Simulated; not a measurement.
Input:

```
CELL_PARAMETERS angstrom
      0.00000     3.03447     3.12262
      3.03447     0.00000     3.12262
      3.03447     3.03447     0.00000
ATOMIC_POSITIONS crystal
  Zn 0.50000 0.50000 0.50000
  Te 0.25000 0.25000 0.25000
```

All values below come from r2SCAN with spin-orbit coupling, rigid bands (plane waves, PAW). Condition of this run: uniaxial stress zz = -1 GPa (compression positive) (the target of the relaxation). Cell: cell and atoms relaxed with r2SCAN, then loaded as said.

What conductivity effective mass do dilute holes have at 300 K?

0.41 (x), 0.41 (y), 0.56 (z) mₑ.

What conductivity effective mass do dilute electrons have at 300 K?

0.116 mₑ.

And the band gap?

1.44 eV at this level; semilocal functionals usually fall short of the measured gap.

Rigid bands, one relaxation time for all states, no polarons.
